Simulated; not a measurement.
Base system: LiCl in the rock salt structure (space group Fm-3m, No. 225; a = 5.1504 Å). Axes: x, y, z lie along the cube axes.

Method: PBE, PAW, cutoff 420 eV, without spin-orbit coupling.

Before the change:

```
Quantity     Value
--------  --------
Pressure  0.00 GPa
Band gap   6.26 eV
```

One thing is altered: biaxial strain −0.83 %, plane normal [111], relaxed out of plane (Cartesian); in-plane vectors clamped, the third vector and the atoms free.

Problem. Estimate the effect on the pressure.

Solution. The pressure (mean of the normal stresses, compression positive) goes from zero to 0.42 GPa.

Problem. Estimate the effect on the out-of-plane strain.

Solution. The out-of-plane strain amounts to +0.39 %.

Problem. What does the calculation give for the band gap after the change?

Solution. The band gap goes up by 0.049 eV, from 6.26 eV to 6.30 eV.

Whether these cells are dynamically stable was not tested.
